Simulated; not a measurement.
Seebeck coefficient (μV/K, mean over directions) of p-type AlP (F-43m) against carrier density, r2SCAN with spin-orbit coupling, rigid bands. Computed gap 1.90 eV; densities at which minority carriers matter at this gap, or further valleys turn the trend, are left out. Conductivity mass 0.69 mₑ (harmonic mean over directions), N_v = 5.7e19 cm⁻³ at 300 K.

```
hole density       300 K       500 K
------------  ----------  ----------
1e16 cm⁻³            990  (withheld)
1e17 cm⁻³            792         863
1e18 cm⁻³     (withheld)         664
3e18 cm⁻³            499         570
1e19 cm⁻³            397         466
3e19 cm⁻³            305         373
1e20 cm⁻³            210  (withheld)
3e20 cm⁻³            133         185
1e21 cm⁻³             66         103
```

Question: What belongs in the gaps?

Answer: 
- 1e16 cm⁻³, 500 K: 1061
- 1e18 cm⁻³, 300 K: 594
- 1e20 cm⁻³, 500 K: 272

Rigid bands with a gap fixed in temperature, one relaxation time for all states, no polarons or phonon drag, and whether or not such doping can be reached. Geometry: cell and atoms relaxed with PBEsol.
